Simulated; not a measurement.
H2S on monolayer 1H MoS2, one in a 3x3 cell, started at the site 'bridge S-S (span 3.2 Å)'

Host crystal: monolayer 1H MoS2, with a band gap (PBE, scalar-relativistic without spin-orbit coupling).

Calculation: PBE with D3(BJ) dispersion (plane waves to 420 eV, PAW).

Slab: 30 atoms; k 2x2x1, smearing 0.01 eV, dipole-corrected; 1 atoms held, the rest relaxed; no symmetry held; no spin, no spin-orbit, no U. At the end no host atom lies within bonding distance. In D3-corrected PBE it is, or lies within 0.03 eV of, the lowest of the starts that converged.

```json
{
  "adsorption energy against H2S(g)": "-223 meV",
  "change_of_the_step_from_the_bottom_to_the_top_vacuum_level_against_the_clean_slab": "0.059 eV",
  "energy_released_by_relaxation": "1.10 eV",
  "height of the binding atom over the mean of the host atoms within 0.3 Å of the top one": "3.238 Å",
  "nearest_host_atoms_of_the_binding_atom": "S at 3.60 Å, S at 3.68 Å, S at 3.99 Å",
  "largest_move_of_a_host_atom": "0.01 Å",
  "cost": "around 22 core-minutes (rough)"
}
```

A negative adsorption energy means that the adsorbate is more stable on the surface than in its reference.
